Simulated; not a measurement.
A slab with vacuum along the third vector:

```
CELL_PARAMETERS angstrom
      3.67360     0.00000     0.00000
      0.00000     5.19525     0.00000
      0.00000     0.00000    27.50000
ATOMIC_POSITIONS crystal
  O  0.50000 0.00000 0.30685
  Sr 0.50000 0.50000 0.30318
  O  0.00000 0.50000 0.36147
  Sr 0.00000 0.00000 0.36371
  O  0.50000 0.00000 0.43499
  Sr 0.50000 0.50000 0.43393
  O  0.00000 0.50000 0.50000
  Sr 0.00000 0.00000 0.50000
  O  0.50000 0.00000 0.56501
  Sr 0.50000 0.50000 0.56607
  O  0.00000 0.50000 0.63853
  Sr 0.00000 0.00000 0.63629
  O  0.50000 0.00000 0.69315
  Sr 0.50000 0.50000 0.69682
```

Model: 14-atom slab, O7Sr7, 11.0 Å thick at the start, 4x3x1 mesh, Fermi-Dirac 0.025 eV, dipole correction, single point; on the structure that PBE left under its start's symmetry; no spin, no spin-orbit, no U.

Give the electron affinity (the ionisation potential less the bulk band gap) at the level the program with HSE06, at the PBE geometry.

-0.083 eV

What is the computed ionisation potential (bulk valence edge below the top vacuum level) (HSE06, at the PBE geometry)?

4.71 eV

Give the surface energy (mean of both faces) at the level HSE06, at the PBE geometry.

1.25 J/m^2
